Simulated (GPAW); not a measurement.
```
CELL_PARAMETERS angstrom
      3.60192     0.00000     0.00000
      0.00000     3.60192     0.00000
      0.00000     0.00000     3.60192
ATOMIC_POSITIONS crystal
  Cr 0.00000 0.50000 0.50000
  Cr 0.50000 0.00000 0.50000
  Cr 0.50000 0.50000 0.00000
  Cu 0.00000 0.00000 0.00000
```

Computed with LDA (Perdew-Wang 92), GPAW PAW datasets LDA (gpaw-data 1.0.1) (plane waves; GPAW).

The set-up and first iterations of a GPAW log for Cr3Cu (Pm-3m, 4 atoms in the cell):

```
Input parameters:
  convergence: {density: 1e-05,
                energy: 1e-05}
  kpts: [1 1 1]
  maxiter: 120
  mode: {ecut: 800.0,
         name: pw}
  nbands: -8
  occupations: {name: methfessel-paxton,
                order: 0,
                width: 0.1}
  symmetry: {symmorphic: False,
             tolerance: 0.0005}

species:
  Cr:
    name: Chromium
    Z: 24.0
    valence: 6
    core: 18
    charge: 0.0
    file: Cr.LDA.gz

    # Using partial waves for Cr as LCAO basis

  Cu:
    name: Copper
    Z: 29.0
    valence: 11
    core: 18
    charge: 0.0
    file: Cu.LDA.gz

    # Using partial waves for Cu as LCAO basis

Reference energy: -130531.147133  # eV

Spin-paired calculation

Convergence criteria:
 Maximum [total energy] change in last 3 cyles: 1e-05 eV / valence electron
 Maximum integral of absolute [dens]ity change: 1e-05 electrons / valence electron
   [... lines left out ...]
  width: 0.1000  # eV
  order: 0

Eigensolver

Densities:
  Coarse grid: 24*24*24 grid
  Fine grid: 48*48*48 grid
  Total Charge: 0.000000

Density mixing:
  Method: separate
  Backend: pulay
  Linear mixing parameter: 0.05
  old densities: 5
  Damping of long wavelength oscillations: 50

Hamiltonian:
  XC and Coulomb potentials evaluated on a 48*48*48 grid
  External potential:
    NoExternalPotential

Number of atoms: 4
Number of atomic orbitals: 36
Number of bands in calculation: 22
Number of valence electrons: 29
Bands to converge: occupied

Density initialized from atomic densities
  22 bands from LCAO basis set

Atomic positions and initial magnetic moments

Positions:
   0 Cr     0.000000    1.800960    1.800960    ( 0.0000,  0.0000,  0.0000)
   1 Cr     1.800960    0.000000    1.800960    ( 0.0000,  0.0000,  0.0000)
   2 Cr     1.800960    1.800960    0.000000    ( 0.0000,  0.0000,  0.0000)
   3 Cu     0.000000    0.000000    0.000000    ( 0.0000,  0.0000,  0.0000)

Unit cell:
           periodic     x           y           z      points  spacing
  1. axis:    yes    3.601920    0.000000    0.000000    24     0.1501
  2. axis:    yes    0.000000    3.601920    0.000000    24     0.1501
  3. axis:    yes    0.000000    0.000000    3.601920    24     0.1501

  Lengths:   3.601920   3.601920   3.601920
  Angles:   90.000000  90.000000  90.000000

Effective grid spacing dv^(1/3) = 0.1501
     iter     time        total  log10-change:
                         energy   eigst   dens
iter:   1 --:--:--   -38.516003
iter:   2 --:--:--   -35.711292   -1.00  -0.78
iter:   3 --:--:--   -48.726337   +0.84  -0.81
iter:   4 --:--:--   -37.857529   -0.11  -0.79
iter:   5 --:--:--   -37.463502   -1.19  -0.99
```

### Question
Will this run converge, and how will it end?

### Answer
The run ended unconverged after 120 iterations. It gives no final result for the task that was set. The log goes on:

```
   [... 102 lines left out ...]
iter: 108 --:--:--   -33.186989   -4.59  -2.84
iter: 109 --:--:--   -33.187373   -6.04  -2.73
iter: 110 --:--:--   -33.189104   -5.24  -2.81
   [... lines left out ...]
iter: 119 --:--:--   -33.189360c  -7.44c -4.96
iter: 120 --:--:--   -33.189360c  -7.54c -4.96

Did not converge!

Here are some tips:

1) Make sure the geometry and spin-state is physically sound.
2) Use less aggressive density mixing.
3) Solve the eigenvalue problem more accurately at each scf-step.
4) Use a smoother distribution function for the occupation numbers.
5) Try adding more empty states.
6) Use enough k-points.
7) Don't let your structure optimization algorithm take too large steps.
8) Solve the Poisson equation more accurately.
9) Better initial guess for the wave functions.

See details here:

    https://gpaw.readthedocs.io/documentation/convergence.html
Traceback (most recent call last):
   [... frames left out ...]
gpaw.KohnShamConvergenceError: Did not converge!  See text output for help.
```

The starting cell comes from a database of computed structures (which also holds hypothetical and non-ambient phases and stackings), without a prior relaxation at this level.

The run was DFT LDA (Perdew-Wang 92), plane waves, GPAW PAW datasets LDA (gpaw-data 1.0.1). Main settings of its input:

```
key                              value
-------------------  -----------------
mode                                pw
ecut                            800 eV
xc                                 LDA
kpts                             1 1 1
mesh shift (steps)               0 0 0
occupations.name     methfessel-paxton
occupations.width               0.1 eV
occupations.order                    0
nbands                              -8
convergence.density   1e-05 e/electron
convergence.energy   1e-05 eV/electron
symmetry.symmorphic              false
```
